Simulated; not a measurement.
Start of a relaxation of YSi (CrB type start, 16-atom cell) (space group Cmcm; this type need not be the stable one):

```xyz
16
Lattice="-2.1433 5.2838 -3.8337 2.1433 -5.2838 -3.8337 -6.4299 -5.2838 0.0000" Properties=species:S:1:pos:R:3 pbc="T T T"
Y      0.0000    -3.8180    -4.7921
Y     -2.1433     1.4658    -4.7921
Y     -4.2866    -3.8179    -0.9584
Y     -4.2866    -3.8179    -4.7921
Y     -2.1433    -1.4658    -2.8752
Y     -2.1433    -1.4658    -6.7089
Y     -4.2866    -6.7496    -2.8752
Y     -6.4299    -1.4658    -2.8752
Si     0.0000    -0.6733    -4.7921
Si     0.0000    -0.6733    -0.9584
Si    -2.1433    -5.9570    -4.7921
Si    -4.2866    -0.6733    -4.7921
Si    -2.1433    -4.6105    -2.8752
Si    -4.2866     0.6733    -2.8752
Si    -6.4299    -4.6105    -6.7089
Si    -6.4299    -4.6105    -2.8752
```

The numbers are results of r2SCAN (plane waves to 500 eV, PAW), not measurements. No spin–orbit coupling. Its k-point mesh 5×5×4, Fermi–Dirac width 0.05 eV.

Held fixed: nothing of the cell; free forces relaxed under 0.03 eV/Å.

### Question
What does it relax into, and how much energy is released?

### Answer
The energy falls by 0.826 eV per 16-atom cell, and the crystal stays in the CrB type (Cmcm), mainly shifting its Si atoms. A tight symmetry search finds only P2_1/m, but the skew is a few thousandths of an Å and numerical: the k-point mesh of this supercell has lower symmetry than the crystal.

```xyz
16
Lattice="-2.1443 5.2840 -3.8391 2.1443 -5.2840 -3.8391 -6.4268 -5.2815 0.0000" Properties=species:S:1:pos:R:3 pbc="T T T"
Y      0.0021    -3.7970    -4.7988
Y     -2.1422     1.4870    -4.7988
Y     -4.2835    -3.7958    -0.9598
Y     -4.2835    -3.7958    -4.7988
Y     -2.1433    -1.4858    -2.8793
Y     -2.1433    -1.4858    -6.7184
Y     -4.2845    -6.7685    -2.8793
Y     -6.4289    -1.4845    -2.8793
Si     0.0001    -0.7988    -4.7988
Si     0.0001    -0.7988    -0.9598
Si    -2.1411    -6.0816    -4.7988
Si    -4.2855    -0.7976    -4.7988
Si    -2.1413    -4.4840    -2.8793
Si    -4.2857     0.8001    -2.8793
Si    -6.4269    -4.4827    -6.7184
Si    -6.4269    -4.4827    -2.8793
```
